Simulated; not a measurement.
The starting structures come from a database of crystals and need not be the phases stable at ambient conditions.

 Where the default PAW files enter, the runs use the earlier of the program's two default sets.

The decay constant κ of evanescent states in the gap governs leakage through a thin film.

Data:

```
CELL_PARAMETERS angstrom
      3.14884     0.00000     0.00000
     -1.57442     2.72698     0.00000
      0.00000     0.00000     6.69242
ATOMIC_POSITIONS crystal
  Mo 0.00000 0.00000 0.00000
  S  0.33333 0.66667 0.23422
  S  0.33333 0.66667 0.76578
```

Space group of this cell: P-6m2. The cell was relaxed by PBE-D3(BJ); by r2SCAN its mean pressure is 2.2 GPa.

Transport runs along the normal of the first two printed cell vectors, the (001) plane of the conventional cell.

The gap is the functional's own. No spin-orbit coupling. Mid-gap values are interpolated on the energy grid.

**Question.** Predict the band gap and the smallest decay constant κ at mid-gap from r2SCAN.

**Answer.** Gap 1.35 eV on a 12×12×6 mesh; κ = 0.268 1/Å, at (0.167, 0.167) of the in-plane reciprocal vectors. At the zone centre, at the nearest computed energy, the slowest state has κ = 0.35 1/Å.
